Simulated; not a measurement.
A computed series for Ge: pressure series

Take Ge in the diamond structure (space group Fd-3m, No. 227) as the base.

```yaml
crystal:
  lattice:
    - [0.00000, 2.88084, 2.88084]
    - [2.88084, 0.00000, 2.88084]
    - [2.88084, 2.88084, 0.00000]
  atoms:
    - { symbol: Ge, position: [0.50000, 0.50000, 0.50000] }
    - { symbol: Ge, position: [0.75000, 0.75000, 0.75000] }
```

Cell and atoms are relaxed at each pressure.

Method: PBE, PAW, cutoff 420 eV, spin-orbit coupling left out.

Computed cases, in order: pressure −2 GPa; pressure −1 GPa; 0 GPa (base); pressure 0.3 GPa; pressure 0.7 GPa; pressure 1.5 GPa; pressure 3 GPa; pressure 5 GPa; pressure 7.5 GPa; pressure 10 GPa.

Between which two neighbouring cases does the band gap open or close?

Between pressure 3 GPa (zero) and pressure 5 GPa (0.19 eV). The whole series: pressure −2 GPa: zero; pressure −1 GPa: zero; 0 GPa (base): zero; pressure 0.3 GPa: zero; pressure 0.7 GPa: zero; pressure 1.5 GPa: zero; pressure 3 GPa: zero; pressure 5 GPa: 0.19 eV; pressure 7.5 GPa: 0.32 eV; pressure 10 GPa: 0.41 eV.

Load acts through the strain it causes; cell and atoms are relaxed under it. Whether these cells are dynamically stable was not tested. Tetrahedral semiconductors of this kind turn to denser phases somewhere between about 1 and 50 GPa; those were not computed, so compressed cells here can lie past the real transition. The zero or small gap of Ge can change with the level of theory.
